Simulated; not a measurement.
Consider the following.

End structure of the (115) surface of silicon, 2 pairs of surface atoms bonded, H on a paired Si at depth 0.0 Å, Cl on the other 5 dangling bonds (bottom of the slab: built like the top, H on every dangling bond, free):

```xyz
60
Lattice="7.7357 0.0000 0.0000 1.9339 10.0490 0.0000 0.0000 0.0000 32.0000" Properties=species:S:1:pos:R:3 pbc="T T T"
Si     0.7171     0.0400     9.6543
Si     3.1351     0.0173     9.6421
Si     3.8023     2.1875    10.3096
Si     7.8079     2.2189    10.3260
Si     2.6484     6.3711    10.7084
Si     5.0707     6.3554    10.6869
Si     5.6901     8.5461    11.3456
Si     2.0391     8.5630    11.3544
Si     1.9490     2.6925    11.6703
Si     5.7949     2.5396    11.5530
Si     5.7575     4.8000    12.3454
Si     1.9798     4.8992    12.4420
Si     3.8717     8.9695    12.7822
Si     7.7287     8.8961    12.5629
Si     5.8013     1.0829    13.4236
Si     1.9345     1.1618    13.4810
Si     3.9020     5.1917    13.7635
Si     7.7067     5.2238    13.6696
Si     7.7282     7.4496    14.4699
Si     3.8742     7.4284    14.5519
Si     3.8679     1.4887    14.7714
Si     7.7357     1.4887    14.7714
Si     7.7357     3.7219    15.5609
Si     3.8679     3.7219    15.5609
Si     5.8018     7.8159    15.8241
Si     1.9339     7.8159    15.8241
Si     0.0000     0.0000    16.6136
Si     3.8679     0.0000    16.6136
Si     5.8093     4.0996    16.9049
Si     1.9257     4.1182    16.8277
Si     1.9047     6.3502    17.6495
Si     5.8317     6.3247    17.7232
Si     5.8021     0.4101    17.9528
Si     1.9337     0.3188    17.9052
Si     1.9159     2.5605    18.5722
Si     5.8070     2.6449    18.7857
Si     7.7700     6.7686    19.0592
Si     3.8386     6.6600    18.9774
Si     3.8694     8.8660    19.7526
Si     7.7412     9.0324    19.8496
Si     7.8300     3.0144    19.9909
Si     3.7607     2.9838    19.9557
Si     3.1566     5.1383    20.6631
Si     8.4539     5.1792    20.6812
Si     2.0025     9.4306    21.0773
Si     5.7415     9.4236    21.0931
Si     3.1603     1.5528    21.7140
Si     0.7448     1.5504    21.7212
H      2.1089     9.7087     8.3052
H      5.5935     9.6820     8.2873
H      3.7962     3.1231     9.1299
H      7.8107     3.1498     9.1433
H      2.1089     5.9816     9.3606
H      5.5688     6.0136     9.3104
Cl     3.8985     5.3716    22.5879
Cl     7.7514     5.4434    22.6117
Cl     1.9610     8.3268    22.8356
Cl     5.7969     8.3536    22.8748
H      3.7016     1.9465    23.0529
Cl     7.7291     1.9627    23.6140
```

Model: 60-atom slab, 15.8 Å thick at the start with caps and adatoms, 4x3x1 mesh, Fermi-Dirac 0.025 eV, dipole correction, 8 atoms held, the rest relaxed; no symmetry held; no spin, no spin-orbit, no U. It is one candidate, not shown to be the stable structure of the face.

Task: Give the highest filled level below the top vacuum level at the level PBE.

Result: 5.90 eV

Task: Predict the gap of the slab on its k-mesh from PBE.

Result: 1.18 eV
